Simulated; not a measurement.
Worked example: self-consistent single point of NaNbO₃ (P4/mbm, 10 atoms in the cell) in the unnamed code.

Method: revPBE, default PAW files made with PBE (plane waves; the unnamed code).

The change in words: lattice scaled by 0.985. Reference geometry:
```
CELL_PARAMETERS angstrom
      5.57352     0.00000     0.00000
      0.00000     5.57352     0.00000
      0.00000     0.00000     4.01795
ATOMIC_POSITIONS crystal
  Na 0.00000 0.50000 0.50000
  Na 0.50000 0.00000 0.50000
  Nb 0.50000 0.50000 0.00000
  Nb 0.00000 0.00000 0.00000
  O  0.80110 0.69890 0.00000
  O  0.19890 0.30110 0.00000
  O  0.30110 0.80110 0.00000
  O  0.69890 0.19890 0.00000
  O  0.00000 0.00000 0.50000
  O  0.50000 0.50000 0.50000
```

Reference input (self-consistent single point, DFT, revPBE, plane waves, default PAW files made with PBE): basis.ecutwfc = 420 eV; kpoints.mp_grid.grid = 4 4 6; hamiltonian.xc = revpbe; hamiltonian.pseudopotentials = {kind: paw} (the program's default PAW files); scf.occupations.method = fixed. This run's input differs from it in these lines:

```diff
@@ -2,5 +2,5 @@
   lattice:
-    - [5.573520, 0.000000, 0.000000]
-    - [0.000000, 5.573520, 0.000000]
-    - [0.000000, 0.000000, 4.017950]
+    - [5.489917, 0.000000, 0.000000]
+    - [0.000000, 5.489917, 0.000000]
+    - [0.000000, 0.000000, 3.957681]
   atoms:
```

Output (repeated stretches shortened):

```
SCF iter   1: F=—  HF=-15513.229618 eV  |F-HF|=—  |Δ(HF+E_count)|=         —  Δρ=2.96e-3  dr2=7.11e-3  ethr=1.77e-3  ⟨swp⟩=4.8  Hψ=3966  notcnv=0  defer=166
all-band conjugate gradients solve this SCF's bands
preconditioner: auto → Resta (q_TF=auto, 2.553 Å⁻¹)
SCF iter   2: F=—  HF=-15513.230005 eV  |F-HF|=—  |Δ(HF+E_count)|=   3.87e-4  Δρ=1.52e-3  dr2=1.87e-3  ethr=8.88e-6  ⟨swp⟩=2.1  Hψ=2348  notcnv=0  defer=189
   [... lines left out ...]
SCF iter   5: F=—  HF=-15513.230183 eV  |F-HF|=—  |Δ(HF+E_count)|=   3.03e-4  Δρ=8.13e-5  dr2=7.46e-6  ethr=8.61e-8  ⟨swp⟩=2.0  Hψ=1868  notcnv=0  defer=89
SCF iter   6: F=—  HF=-15513.230196 eV  |F-HF|=—  |Δ(HF+E_count)|=   1.27e-5  Δρ=3.22e-5  dr2=1.04e-6  ethr=9.32e-9  ⟨swp⟩=2.0  Hψ=1831  notcnv=0  defer=89
SCF iter   7: F=—  HF=-15513.230196 eV  |F-HF|=—  |Δ(HF+E_count)|=   4.77e-8  Δρ=1.57e-5  dr2=2.29e-7  ethr=1.30e-9  ⟨swp⟩=2.0  Hψ=1674  notcnv=0  defer=89
SCF iter   8: F=-15513.230196 eV  HF=-15513.230196 eV  |F-HF|=1.38e-8  |Δ(HF+E_count)|=   7.33e-8  Δρ=3.83e-6  dr2=1.45e-8  ethr=1.25e-10  ⟨swp⟩=11.0  Hψ=5062  notcnv=0
SCF 1 converged in 8 iterations: F = -15513.230196 eV  dr2 = 1.45e-8
Free energy (F): -15513.230196 eV
Internal energy: -15513.230196 eV  (E = F + TS)
E sigma→0 (E₀):  -15513.230196 eV
Fermi energy:    7.811773 eV
--- Forces (eV/Å), atoms counted from 1 ---
  atom   1  Na     0.00000000     0.00000000     0.00000000
  atom   2  Na     0.00000000    -0.00000000     0.00000000
  atom   3  Nb    -0.00000000    -0.00000000     0.00000000
  atom   4  Nb    -0.00000000     0.00000000     0.00000000
  atom   5  O      0.04900652    -0.04900652     0.00000000
  atom   6  O     -0.04900652     0.04900652     0.00000000
  atom   7  O      0.04900652     0.04900652     0.00000000
  atom   8  O     -0.04900652    -0.04900652     0.00000000
  atom   9  O      0.00000000     0.00000000     0.00000000
  atom  10  O      0.00000000    -0.00000000     0.00000000
--- Stress (GPa, compression-positive) ---
        6.897758       0.000000       0.000000
        0.000000       6.897758       0.000000
        0.000000       0.000000       7.296138
  P = ⅓ Tr σ = 7.0306 GPa (70.306 kbar)
  The stress holds the Pulay correction. Without it, at fixed plane waves, as pw.x and ABINIT print it: P = 6.5042 GPa
```

The run converged in 8 iterations. Against the reference run the free energy rises by 8.9 meV/atom, the pressure goes from -1.55 to 7.03 GPa, the largest force goes from 0.161 to 0.069 eV/Å and the gap on the mesh goes from 1.645 to 1.747 eV.

The starting cell comes from a database of computed structures (which also holds hypothetical and non-ambient phases and stackings), without a prior relaxation at this level. For this run, on top of that: lattice scaled by 0.985. The unnamed code's pressure includes its estimate of the finite-basis (Pulay) stress. Without the estimate this run gives 6.50 GPa.

Keys are those of the unnamed code.
